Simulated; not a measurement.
Start of a relaxation of GaN/ZnO (001) superlattice on GaN, mixed-cation interfaces in a 2x1 pattern (GaN and ZnO held in this type, which need not be the stable form):

```xyz
48
Lattice="6.4327 0.0000 0.0000 0.0000 3.2163 0.0000 0.0000 0.0000 27.6990" Properties=species:S:1:pos:R:3 pbc="T T T"
Zn     0.0000     0.0000    27.6990
Ga     3.2163     0.0000     0.0000
N      1.6082     0.0000     1.1371
N      4.8245     0.0000     1.1371
Ga     1.6082     1.6082     2.2743
Ga     4.8245     1.6082     2.2743
N      0.0000     1.6082     3.4114
N      3.2163     1.6082     3.4114
Ga     0.0000     0.0000     4.5485
Ga     3.2163     0.0000     4.5485
N      1.6082     0.0000     5.6857
N      4.8245     0.0000     5.6857
Ga     1.6082     1.6082     6.8228
Ga     4.8245     1.6082     6.8228
N      0.0000     1.6082     7.9599
N      3.2163     1.6082     7.9599
Ga     0.0000     0.0000     9.0971
Ga     3.2163     0.0000     9.0971
N      1.6082     0.0000    10.2342
N      4.8245     0.0000    10.2342
Ga     1.6082     1.6082    11.3713
Ga     4.8245     1.6082    11.3713
N      0.0000     1.6082    12.5085
N      3.2163     1.6082    12.5085
Zn     0.0000     0.0000    13.6456
Ga     3.2163     0.0000    13.6456
O      1.6082     0.0000    14.8167
O      4.8245     0.0000    14.8167
Zn     1.6082     1.6082    15.9878
Zn     4.8245     1.6082    15.9878
O      0.0000     1.6082    17.1590
O      3.2163     1.6082    17.1590
Zn     0.0000     0.0000    18.3301
Zn     3.2163     0.0000    18.3301
O      1.6082     0.0000    19.5012
O      4.8245     0.0000    19.5012
Zn     1.6082     1.6082    20.6723
Zn     4.8245     1.6082    20.6723
O      0.0000     1.6082    21.8434
O      3.2163     1.6082    21.8434
Zn     0.0000     0.0000    23.0146
Zn     3.2163     0.0000    23.0146
O      1.6082     0.0000    24.1857
O      4.8245     0.0000    24.1857
Zn     1.6082     1.6082    25.3568
Zn     4.8245     1.6082    25.3568
O      0.0000     1.6082    26.5279
O      3.2163     1.6082    26.5279
```

The numbers are results of PBE (plane waves to 420 eV, PAW), not measurements. Scalar-relativistic, without spin–orbit coupling. Its k-point mesh 4×7×1, Fermi–Dirac width 0.01 eV.

Held fixed: cell quantities a, b, angles; free forces relaxed under 0.025 eV/Å.

Problem. What does it relax into, and how much energy is released?

Solution. The energy falls by 0.415 eV, and the end has space group Pmm2, which the start had and the run cannot lower.

```xyz
48
Lattice="6.4327 0.0000 0.0000 0.0000 3.2163 0.0000 0.0000 0.0000 27.8083" Properties=species:S:1:pos:R:3 pbc="T T T"
Zn     0.0000     0.0000    27.8569
Ga     3.2163     0.0000     0.1131
N      1.6393     0.0000     1.1678
N      4.7933     0.0000     1.1678
Ga     1.6153     1.6082     2.2977
Ga     4.8174     1.6082     2.2977
N      0.0000     1.6082     3.4240
N      3.2163     1.6082     3.4558
Ga     0.0000     0.0000     4.5657
Ga     3.2163     0.0000     4.5799
N      1.6016     0.0000     5.7132
N      4.8310     0.0000     5.7132
Ga     1.6040     1.6082     6.8467
Ga     4.8286     1.6082     6.8467
N      0.0000     1.6082     7.9956
N      3.2163     1.6082     7.9778
Ga     0.0000     0.0000     9.1299
Ga     3.2163     0.0000     9.1117
N      1.6228     0.0000    10.2601
N      4.8099     0.0000    10.2601
Ga     1.5831     1.6082    11.3960
Ga     4.8495     1.6082    11.3960
N      0.0000     1.6082    12.5009
N      3.2163     1.6082    12.5730
Zn     0.0000     0.0000    13.6019
Ga     3.2163     0.0000    13.6519
O      1.6964     0.0000    14.8466
O      4.7363     0.0000    14.8466
Zn     1.6290     1.6082    16.0385
Zn     4.8037     1.6082    16.0385
O      0.0000     1.6082    17.1729
O      3.2163     1.6082    17.2384
Zn     0.0000     0.0000    18.3774
Zn     3.2163     0.0000    18.4174
O      1.5927     0.0000    19.5693
O      4.8399     0.0000    19.5693
Zn     1.5956     1.6082    20.7553
Zn     4.8371     1.6082    20.7553
O      0.0000     1.6082    21.9521
O      3.2163     1.6082    21.9123
Zn     0.0000     0.0000    23.1362
Zn     3.2163     0.0000    23.0910
O      1.6332     0.0000    24.2954
O      4.7995     0.0000    24.2954
Zn     1.5851     1.6082    25.4710
Zn     4.8476     1.6082    25.4710
O      0.0000     1.6082    26.6006
O      3.2163     1.6082    26.7346
```
